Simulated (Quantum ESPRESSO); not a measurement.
Quantum ESPRESSO 7.5, DFT, PBE, plane waves, PseudoDojo 0.5 standard norm-conserving PBE (local tails restored to the Coulomb form): diamond-structure Ge, atoms displaced (Ge8), 8 atoms. Basis and mesh were picked for this test and aren't claimed converged.

```fortran
&CONTROL
  calculation = 'scf'
  pseudo_dir = './pseudo'
  outdir = './out'
  tprnfor = .true.
  tstress = .false.
/
&SYSTEM
  ibrav = 0
  nat = 8
  ntyp = 1
  ecutwfc = 78.0
  ecutrho = 312.0
  occupations = 'smearing'
  smearing = 'gaussian'
  degauss = 0.005
/
&ELECTRONS
  conv_thr = 8e-09
  mixing_mode = 'TF'
  mixing_beta = 0.2
/
ATOMIC_SPECIES
Ge 72.6300 Ge.upf
CELL_PARAMETERS angstrom
  5.658000000000   0.000000000000   0.000000000000
  0.000000000000   5.658000000000   0.000000000000
  0.000000000000   0.000000000000   5.658000000000
ATOMIC_POSITIONS crystal
Ge   0.999817000000   0.005960000000   0.006238000000
Ge   0.248591000000   0.253534000000   0.256879000000
Ge   0.997532000000   0.499227000000   0.502208000000
Ge   0.257724000000   0.752159000000   0.744763000000
Ge   0.505723000000   0.007526000000   0.500536000000
Ge   0.746386000000   0.246477000000   0.754795000000
Ge   0.492384000000   0.509899000000   0.012626000000
Ge   0.744091000000   0.748404000000   0.242868000000
K_POINTS automatic
3 3 3 0 0 0
```

```bash
OMP_NUM_THREADS=1 mpirun -np 64 pw.x -nk 8 -in pw.in
```

The program reports k-points computed: 14, bands: 67, electrons: 112, G-vectors of the density: 113705, FFT grid: 64×64×64.

Hardware: Intel Xeon 6 (Granite Rapids), 96 cores on 1 socket, 2 hardware threads a core, 3 L3 cache groups, 3 NUMA nodes.

On 64 ranks this takes 5.9 s. Wall times, medians of two to five repeats, each run alone on the node (launch to exit). Unless noted, each process is bound to its own block of adjacent cores. The times hold for this build (conda-forge: Open MPI 5.0, OpenMP, OpenBLAS 0.3.34 (pthreads), FFTW, ScaLAPACK, ELPA). Scratch files lie in a memory file system.

Task: What should be changed to get the same answer (within 1.0 meV/atom in energy, 10 meV/Å in forces (largest component)) sooner? Keep to 64 cores.

Result: Several could match; the one computed here: going from mixing_beta = 0.2 to mixing_beta = 1, one of the fastest of the measured ones that keep the result.

```diff
-  mixing_beta = 0.2
+  mixing_beta = 1.0
```

Time: 5.9 s to 3.8 s (1.6× as fast). These two results differ by: energy equal as printed, forces (largest component) 0.28 meV/Å. Both of these use mixing_mode = TF. Others tried (plain mixing, the default, where no mixing_mode is named): mixing_beta = 0.7 (default), mixing_ndim = 4 (3.9 s); mixing_mode = local-TF, mixing_beta = 0.7 (3.9 s); mixing_mode = TF, mixing_beta = 0.7 (4.0 s); mixing_beta = 1 (4.0 s); mixing_beta = 0.7 (default), mixing_ndim = 2 (4.1 s); mixing_beta = 0.7 (default) (4.2 s); mixing_mode = local-TF, mixing_beta = 0.4 (4.2 s); mixing_beta = 0.7 (default), mixing_ndim = 16 (4.2 s); mixing_beta = 0.4 (4.2 s); mixing_mode = TF, mixing_beta = 0.4 (4.5 s); mixing_beta = 0.2 (4.6 s); mixing_mode = local-TF, mixing_beta = 0.2 (4.7 s); mixing_beta = 0.1 (5.7 s); mixing_mode = TF, mixing_beta = 0.1 (6.4 s); mixing_mode = local-TF, mixing_beta = 0.1 (6.6 s).
